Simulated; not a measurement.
Data:

```
SrTiO3
1.0
    3.93649     0.00000     0.00000
    0.00000     4.05498     0.00000
    0.00000     0.00000     3.93649
Sr Ti O
1 1 3
Direct
  0.00000   0.00000   0.00000
  0.50000   0.50000   0.50000
  0.00000   0.50000   0.50000
  0.50000   0.50000   0.00000
  0.50000   0.00000   0.50000
```

No spin polarisation.

All numbers come from PBE (plane waves to 420 eV, PAW, no spin-orbit coupling), earlier PAW set. k-mesh 8×8×8 (Γ-centred); smearing 0.05 eV (Fermi–Dirac).

Problem. Predict the band gap, space group and pressure.

Solution. Band gap: 1.73 eV
Space group: P4/mmm (No. 123)
Pressure (mean of the normal stresses, compression positive): -4.52 GPa

The cells carry an imposed strain or load. No phonon test of stability was made. All final runs are without spin polarisation. The cell was made from SrTiO3 in the cubic perovskite structure (space group Pm-3m, No. 221) by this change: uniaxial strain ε_yy = +3.01 %. Many cubic perovskites are stable only at high temperature; tilts and polar distortions were not tested.

The program is a quantum-chemistry and plane-wave code.
